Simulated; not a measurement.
Take MgSe in the rock salt structure (space group Fm-3m, No. 225; a = 5.473 Å) as the base. Axes: x, y, z lie along the cube axes.

All numbers come from DFT with r2SCAN, PAW potentials and a 500 eV plane-wave cutoff, scalar-relativistic without spin-orbit coupling, earlier PAW set.

Perturbation: uniaxial strain ε_yy = +5.98 %, all other strain components held at zero; the atoms relax in the strained cell.

Problem. Predict the stress tensor and what it implies for the stiffness.

Solution. Stress of the strained cell less that of the base (GPa, compression positive):
```
  -1.94    0.00    0.00
   0.00   -5.25    0.00
   0.00    0.00   -1.94
```

Then −Δσ_ii/ε with ε = 0.0598 gives secant stiffness values (nonlinear terms included at this strain): C22 ≈ 88 GPa, C12 ≈ 32 GPa and C23 ≈ 32 GPa.

As a check, the harmonic strain energy −½ V₀ Δσ:ε is 20 meV/atom; the computed energy rise is 23 meV/atom.

Stability against distortions was not tested.
